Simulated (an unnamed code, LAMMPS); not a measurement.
## Si sphere of 29 atoms, radius 0.50 nm, coherent in Ge, 5x5x5 cubic cells at the host's lattice parameter

Cell 28.80 × 28.80 × 28.80 Å, Si29Ge971, 1000 atoms. Prepared with Tersoff's 1989 multicomponent potential (SiCGe.tersoff) in LAMMPS: minimisation of the atoms' positions in this fixed cell, which is too wide for the potential and leaves it under a tension of 3.9 GPa. With PBE the same cell is nearly free of stress (0.24 GPa of tension).

That structure was relaxed on with PBE, support functions at accuracy medium on the grid of 370 eV in the unnamed code. Basis: localised support functions (accuracy medium) on a full density matrix. k-points: zone centre alone; occupations: Fermi-Dirac, 0.010 eV; spin polarisation not allowed. No spin-orbit coupling.

Task: What does DFT change in the classical structure?

Result: The energy falls by 0.6 meV an atom over 3 steps; atoms move by 0.012 Å root mean square, 0.04 Å at most.
| quantity | classical minimum | after DFT steps |
|---|---|---|
| 4-fold atoms (%) | 100.0 | 100.0 |
| spread of bond angles (°) | 0.4 | 0.5 |
